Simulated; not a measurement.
Base system: AgBr in the rock salt structure (space group Fm-3m, No. 225; a = 5.841 Å). Axes: x, y, z lie along the cube axes.

Structures relaxed with the program, PBE, PAW, cutoff 420 eV, no spin-orbit coupling.

Base:

Simulated powder pattern, Cu Kα1, λ = 1.54056 Å (kinematic, ideal powder, no thermal factors, no anomalous dispersion; the 8 strongest lines at most, above 2 %, up to 2θ = 90°):

| 2θ (°) | I/Imax (%) | hkl |
|---|---|---|
| 26.41 | 4.7 | (111) |
| 30.59 | 100 | (200) |
| 43.80 | 72 | (220) |
| 51.87 | 2.0 | (311) |
| 54.37 | 25 | (222) |
| 63.67 | 11 | (400) |
| 72.28 | 31 | (420) |
| 80.49 | 23 | (422) |

After one change:

Simulated powder pattern, Cu Kα1, λ = 1.54056 Å (kinematic, ideal powder, no thermal factors, no anomalous dispersion; the 8 strongest lines at most, above 2 %, up to 2θ = 90°):

```csv
2θ (°),I/Imax (%)
30.50,51
30.66,100
43.79,73
43.90,36
54.40,38
72.14,16
72.39,16
80.63,23
```

Problem. What was done to the base?
A) biaxial strain −0.22 %, plane normal [001], relaxed out of plane
B) isotropic strain +2.95 %
C) uniaxial strain ε_yy = +1.28 %
D) uniaxial strain ε_yy = +0.97 %

Solution. A, biaxial strain −0.22 %, plane normal [001], relaxed out of plane. Its volume per atom is 24.86 Å³ against 24.91 Å³, and its space group is I4/mmm (No. 139).

No phonon test of stability was made.
